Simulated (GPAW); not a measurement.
## A short convergence ladder for YGe (Cm, 4 atoms in the cell)

```
YGe
1.0
    2.14770    -5.37829     0.00000
    2.14770     5.37829     0.00000
    0.00000     0.00000     3.96646
Y Ge
2 2
Direct
  0.13861   0.86139   0.26261
  0.86139   0.13861   0.75000
  0.41562   0.58438   0.25000
  0.58438   0.41562   0.75000
```

Base method: PBEsol, GPAW PAW datasets PBEsol (made by gpaw-setup) (plane waves; GPAW).

Base settings: mode = pw; ecut = 550 eV; xc = PBEsol; kpts = 4 4 4; mesh shift (steps) = 0 0 0; occupations.name = fermi-dirac; occupations.width = 0.1 eV; nbands = -10; convergence.density = 1e-05 e/electron; convergence.energy = 1e-05 eV/electron.

The count of work is k-points × plane waves × bands × iterations; it is no time. 

**The k-point mesh**

Only quantities that move along the ladder and can be compared are tabulated.

| kpts | free energy less the last step's (meV/atom) | pressure (GPa) | largest difference of a force vector from the last step's (eV/Å) | count of work / last |
|---|---|---|---|---|
| 2 2 2 | 1.48 | -3.68 | 0.648 | 0.069 |
| 3 3 3 | 5.87 | -3.16 | 0.197 | 0.10 |
| 4 4 4 | -3.45 | -3.12 | 0.035 | 0.26 |
| 4 4 5 | 0.85 | -3.16 | 0.019 | 0.28 |
| 7 7 7 | 0.00 | -3.19 | 0.000 | 1.0 |

Coarsest kpts that holds the pressure within 0.2 GPa of the last step, with all finer ones: 3 3 3, at 0.10 of the last step's count of work; the step before is off by 0.49 GPa.

Coarsest kpts that holds the forces within 0.01 eV/Å: not settled: the last two steps still differ by 0.019 eV/Å, over half the tolerance, so the ladder does not show it.

Coarsest kpts that holds the free energy within 5 meV/atom of the last step, with all finer ones: 4 4 4, at 0.26 of the last step's count of work; the step before is off by 5.9 meV/atom.

On the base run: the starting cell comes from a database of computed structures (which also holds hypothetical and non-ambient phases and stackings), without a prior relaxation at this level. Its lattice was rescaled by up to half a per cent. One atom was moved a little off its site on purpose. In the base run, with a pressure of about -3 GPa the cell is away from its equilibrium volume at this level. Without a gap this mesh is coarse (it stands for a supercell whose shortest vector is 16 Å).
